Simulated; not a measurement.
## Short convergence ladders for a (100) slab of BaSnO3 (cut from a parent of space group no. 221; 10 atoms in the cell)

```
CELL_PARAMETERS angstrom
      4.10764     0.00000     0.00000
      0.00000     4.10764     0.00000
      0.00000     0.00000    20.16152
ATOMIC_POSITIONS crystal
  Ba 0.00000 0.00000 0.44907
  Sn 0.50000 0.50000 0.34720
  O  0.00000 0.50000 0.34720
  O  0.50000 0.50000 0.44907
  O  0.50000 0.00000 0.34720
  Ba 0.00000 0.00000 0.65280
  Sn 0.50000 0.50000 0.55094
  O  0.00000 0.50000 0.55094
  O  0.50000 0.50000 0.65280
  O  0.50000 0.00000 0.55094
```

Base method: PBEsol, default PAW files made with PBE (plane waves).

Base settings: basis.ecutwfc = 420 eV; kpoints.mp_grid.grid = 6 6 1; hamiltonian.xc = pbesol; hamiltonian.pseudopotentials = {kind: paw} (the program's default PAW files); scf.occupations.method = fermi_dirac; scf.occupations.width = 0.02 eV.

The count of work is k-points × plane waves × bands × iterations; it is no time. Core times come from one kind of shared machine, to one figure; runs under 30 s give none.

**The vacuum**

The mesh stays at the base's, so the ladder's end is converged at best in this setting alone.

Only quantities that move along the ladder and can be compared are tabulated.

| vacuum between outermost atoms (Å) | free energy less the last step's (meV/atom) | largest difference of a force vector from the last step's (eV/Å) | count of work / last |
|---|---|---|---|
| 3.0 | -98.82 | 1.216 | 0.26 |
| 4.0 | -28.33 | 0.681 | 0.31 |
| 5.0 | -11.41 | 0.453 | 0.37 |
| 6.0 | -6.81 | 0.372 | 0.34 |
| 7.0 | -4.93 | 0.298 | 0.36 |
| 8.0 | -3.96 | 0.244 | 0.44 |
| 10.0 | -2.69 | 0.172 | 0.45 |
| 12.0 | -2.01 | 0.127 | 0.50 |
| 14.0 | -1.52 | 0.095 | 0.50 |
| 17.0 | -0.98 | 0.063 | 0.64 |
| 20.0 | -0.62 | 0.041 | 0.72 |
| 25.0 | -0.26 | 0.016 | 0.86 |
| 30.0 | 0.00 | 0.000 | 1.0 |

Smallest vacuum between outermost atoms (Å) that holds the forces within 0.02 eV/Å: not settled: the last two steps still differ by 0.016 eV/Å, over half the tolerance, so the ladder does not show it.

Smallest vacuum between outermost atoms (Å) that holds the free energy within 0.5 meV/atom: not settled: the last two steps still differ by 0.26 meV/atom, over half the tolerance, so the ladder does not show it.

**The k-point mesh**

Only quantities that move along the ladder and can be compared are tabulated.

| kpoints.mp_grid.grid | free energy less the last step's (meV/atom) | largest difference of a force vector from the last step's (eV/Å) | gap on the mesh (eV) | count of work / last | core time / last (rough) |
|---|---|---|---|---|---|
| 2 2 1 | 8.58 | 0.186 | 0.112 | 0.093 | – |
| 3 3 1 | 2.22 | 0.080 | 0.456 | 0.083 | – |
| 4 4 1 | 0.47 | 0.016 | 0.159 | 0.17 | – |
| 5 5 1 | 0.19 | 0.003 | 0.310 | 0.17 | – |
| 6 6 1 | 0.07 | 0.003 | 0.163 | 0.25 | – |
| 7 7 1 | 0.02 | 0.002 | 0.247 | 0.28 | – |
| 8 8 1 | 0.03 | 0.001 | 0.163 | 0.42 | – |
| 9 9 1 | 0.00 | 0.001 | 0.216 | 0.42 | – |
| 11 11 1 | 0.01 | 0.000 | 0.199 | 0.58 | 0.6 |
| 13 13 1 | 0.00 | 0.000 | 0.189 | 0.78 | 0.8 |
| 15 15 1 | 0.00 | 0.000 | 0.183 | 1.0 | 1 |

Coarsest kpoints.mp_grid.grid that holds the forces within 0.02 eV/Å of the last step, with all finer ones: 4 4 1, at 0.17 of the last step's count of work; the step before is off by 0.080 eV/Å.

Coarsest kpoints.mp_grid.grid that holds the free energy within 2 meV/atom of the last step, with all finer ones: 4 4 1, at 0.17 of the last step's count of work; the step before is off by 2.2 meV/atom.

The gap on the mesh jumps up and down from mesh to mesh; it is no smooth measure of convergence.

**The depth of the slab**

On a (100) slab of BaSnO3 (cut from a parent of space group no. 221; 5 atoms in the cell), and deeper slabs.

Surface energy = (E_slab − N e_bulk)/2A, with e_bulk from the bulk crystal on its finest mesh (165 k-points); errors per atom of slab and bulk, whose meshes differ, grow with N.

The mesh stays at the base's, so the ladder's end is converged at best in this setting alone.

Only quantities that move along the ladder and can be compared are tabulated.

| atoms | unrelaxed surface energy (J/m²) | count of work / last | core time / last (rough) |
|---|---|---|---|
| 5 | 1.092 | 0.030 | – |
| 10 | 1.134 | 0.075 | – |
| 15 | 1.136 | 0.19 | 0.2 |
| 20 | 1.137 | 0.29 | 0.3 |
| 25 | 1.138 | 0.53 | 0.5 |
| 30 | 1.138 | 0.72 | 0.7 |
| 35 | 1.138 | 1.0 | 1 |

Smallest size that holds the unrelaxed surface energy within 0.01 J/m² of the last step, with all finer ones: 10, at 0.075 of the last step's count of work; the step before is off by 0.046 J/m².

On the base run: the starting cell has typed, rounded lattice constants, without a prior relaxation at this level. The slab is cut from that crystal, and its faces are unrelaxed. Its lattice was rescaled by up to half a per cent. Spin polarisation is off, though cut faces can carry moments; a gap of a slab can lie between surface states. The two faces of this cut differ, and no dipole correction was used.

Keys are those of the program.
